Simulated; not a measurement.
Rutile NiF₂

The numbers are results of Hartree–Fock (plane waves, PAW), not measurements.

Numerical settings: plane-wave cutoff 460 eV, 6×6×8 k mesh (along the axes of the cell as run), Fermi–Dirac smearing 0.01 eV, spin-polarised with parallel moments, scalar-relativistic PAW data made under PBE.

Cell (measured lattice):

```cif
data_F4Ni2
_chemical_formula_sum 'Ni2 F4'
_space_group_name_H-M_alt 'P 1'
_space_group_IT_number 1
_cell_length_a 4.64980
_cell_length_b 4.64980
_cell_length_c 3.08380
_cell_angle_alpha 90.000
_cell_angle_beta 90.000
_cell_angle_gamma 90.000
loop_
_space_group_symop_operation_xyz
  'x, y, z'
loop_
_atom_site_label
_atom_site_type_symbol
_atom_site_fract_x
_atom_site_fract_y
_atom_site_fract_z
_atom_site_occupancy
Ni1 Ni 0.00000 0.00000 0.00000 1
Ni2 Ni 0.50000 0.50000 0.50000 1
F1 F 0.30448 0.30448 0.00000 1
F2 F 0.80448 0.19552 0.50000 1
F3 F 0.19552 0.80448 0.50000 1
F4 F 0.69552 0.69552 0.00000 1
```
Starting moments (μB, in the order of the record's atoms Ni Ni F F F F): 2.0 2.0 0.0 0.0 0.0 0.0.

For rutile NiF₂, the band gap is 17.60 eV (on the SCF k mesh) (direct).

Note: the magnetic order was assumed, not searched for or taken from measurement; cell and atoms aren't relaxed at this level (largest force component 0.09 eV/Å, pressure 5.8 GPa).

Cost on a shared machine: about 22 core-minutes (a rough figure).
